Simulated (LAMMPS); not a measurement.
System: Cu (fcc), solid and liquid side by side in a cell of 3024 atoms at 2 GPa.

Method: classical MD, pair style eam/alloy, file CuNi.eam.alloy, run in LAMMPS.

Starting crystal:

Space group Fm-3m (No. 225); a = b = c = 3.6100 Å, α = β = γ = 90.00°

```csv
atom,site,symmetry,x,y,z
Cu,4a,m-3m,0.0000,0.0000,0.0000
```

Estimate the volume of the solid at the melting point, the melting point, the entropy of fusion, the limit of superheating of the perfect crystal, the Clausius-Clapeyron slope for this model.

volume of the solid at the melting point: 12.57 Å³/atom; melting point: 1350 ± 27 K; entropy of fusion: 1.0 kB/atom; limit of superheating of the perfect crystal: 1700 K; Clausius-Clapeyron slope: 39 K/GPa.

Caution: the error of the potential's melting point is set to 2 % at least, a picked allowance for cell size and run length.
